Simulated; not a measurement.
Candidates (primitive cells; geometry: relaxed with this functional, without spin-orbit coupling):
A. AuIn₂ (Fm-3m), a = b = c = 4.627 Å, α = β = γ = 60.00°
B. NbH2 (Fm-3m), a = 3.195 Å, b = 3.195 Å, c = 3.195 Å, α = 60.00°, β = 60.00°, γ = 60.00°
C. AuGa2 (Fm-3m), a = 4.306 Å, b = 4.306 Å, c = 4.306 Å, α = 60.00°, β = 60.00°, γ = 60.00°

Put the candidates in order of mean free path at 300 K, lowest first, for PBEsol, DFPT electron-phonon coupling, linearised Boltzmann equation.

B (7.7 nm), C (11.3 nm), A (15.5 nm)

Metals; harmonic phonons alone scatter; means over directions. The mean free path is weighted by the current that each state carries. Halving the electron mesh moves these values by up to 3 %; q meshes are mostly untested. Some of the runs warned that the eigensolver left states short of its tolerance. Spin-orbit coupling is left out.

Formula and space group known from diffraction (Crystallography Open Database), not checked to be the room-temperature form: AuGa2 (Fm-3m), AuIn2 (Fm-3m), NbH2 (Fm-3m). The missing spin-orbit coupling matters most for AuGa2 (Fm-3m), AuIn2 (Fm-3m).
